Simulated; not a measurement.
Start of a relaxation of fluorite (1 1 1) on germanium (1 1 1) (film strained to the substrate, started from cuts of the bulks and a machine-learned relaxation; slabs Ge8 and Ca4F8, which can lie off the formulas), prepared with a machine-learned potential:

```yaml
crystal:
  lattice:
    - [4.07293, 0.00000, -0.04323]
    - [-2.03647, 3.52727, -0.00743]
    - [-2.13412, 1.25921, 27.99618]
  atoms:
    - { symbol: Ge, position: [0.58680, 0.35579, 0.06618] }
    - { symbol: Ge, position: [0.16180, 0.43787, 0.12120] }
    - { symbol: Ge, position: [0.49668, 0.06297, 0.15972] }
    - { symbol: Ge, position: [0.64348, 0.08292, 0.24816] }
    - { symbol: Ge, position: [0.99112, 0.74171, 0.27666] }
    - { symbol: Ge, position: [0.09644, 0.80013, 0.36534] }
    - { symbol: Ge, position: [0.46278, 0.50083, 0.42110] }
    - { symbol: Ge, position: [0.14693, 0.83027, 0.46096] }
    - { symbol: Ca, position: [0.78039, 0.67653, 0.60107] }
    - { symbol: Ca, position: [0.16294, 0.30924, 0.70990] }
    - { symbol: Ca, position: [0.54394, 0.93782, 0.81933] }
    - { symbol: Ca, position: [0.92505, 0.56975, 0.92809] }
    - { symbol: F, position: [0.43685, 0.01834, 0.57623] }
    - { symbol: F, position: [0.12671, 0.33554, 0.62835] }
    - { symbol: F, position: [0.81746, 0.65119, 0.68277] }
    - { symbol: F, position: [0.50776, 0.96735, 0.73588] }
    - { symbol: F, position: [0.19919, 0.27976, 0.79340] }
    - { symbol: F, position: [0.88915, 0.59578, 0.84649] }
    - { symbol: F, position: [0.57929, 0.91129, 0.90105] }
    - { symbol: F, position: [0.26910, 0.22844, 0.95368] }
```

Computed with PBE (plane waves to 420 eV, PAW). Scalar-relativistic, without spin–orbit coupling; the runs are not spin-polarised. Its k-point mesh 7×7×1, Fermi–Dirac width 0.05 eV.

Held fixed: cell quantities a, b, gamma; free forces relaxed under 0.04 eV/Å.

**Question.** What does it relax into, and how much energy is released?

**Answer.** The energy falls by 0.561 eV, and the end has space group P1.

```yaml
crystal:
  lattice:
    - [4.07313, -0.00012, -0.01656]
    - [-2.03591, 3.52692, 0.06895]
    - [-1.95349, 1.96881, 27.75028]
  atoms:
    - { symbol: Ge, position: [0.31342, 0.97606, 0.06492] }
    - { symbol: Ge, position: [0.98530, 0.26523, 0.11619] }
    - { symbol: Ge, position: [0.32489, 0.89464, 0.16371] }
    - { symbol: Ge, position: [0.34159, 0.82561, 0.25621] }
    - { symbol: Ge, position: [0.68038, 0.47067, 0.28756] }
    - { symbol: Ge, position: [0.99268, 0.07454, 0.36532] }
    - { symbol: Ge, position: [0.34452, 0.70592, 0.41851] }
    - { symbol: Ge, position: [0.02191, 0.00738, 0.46512] }
    - { symbol: Ca, position: [0.96006, 0.78988, 0.59762] }
    - { symbol: Ca, position: [0.30966, 0.37862, 0.70716] }
    - { symbol: Ca, position: [0.65949, 0.96732, 0.81763] }
    - { symbol: Ca, position: [0.00990, 0.55724, 0.92732] }
    - { symbol: F, position: [0.62320, 0.14090, 0.57292] }
    - { symbol: F, position: [0.29741, 0.43672, 0.62500] }
    - { symbol: F, position: [0.97239, 0.73010, 0.68141] }
    - { symbol: F, position: [0.64713, 0.02590, 0.73463] }
    - { symbol: F, position: [0.32240, 0.31870, 0.79214] }
    - { symbol: F, position: [0.99723, 0.61476, 0.84532] }
    - { symbol: F, position: [0.67254, 0.90857, 0.90170] }
    - { symbol: F, position: [0.34779, 0.20474, 0.95515] }
```
